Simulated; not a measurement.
# CdSe: element substitutions

Base system: CdSe in the wurtzite structure (space group P6_3mc, No. 186; a = 4.3019 Å, c = 7.0212 Å).

Each row replaces one element on all its sites; cell and atoms are relaxed.

Level of theory: PBEsol, scalar-relativistic without spin-orbit coupling.

| case | band gap | lattice parameter a | c/a ratio |
|---|---|---|---|
| base | 0.54 eV | 4.302 Å | 1.632 |
| Cd → Sn | 0.31 eV | 5.022 Å | 1.192 |
| Cd → In | zero | 4.097 Å | 2.060 |
| Se → S | 1.09 eV | 4.124 Å | 1.627 |
| Se → Br | zero | 3.843 Å | 2.432 |

Semilocal Kohn–Sham gaps tend to fall short of experiment. A substituted structure can be a hypothetical phase: it was relaxed in the symmetry of its start and not tested for stability.
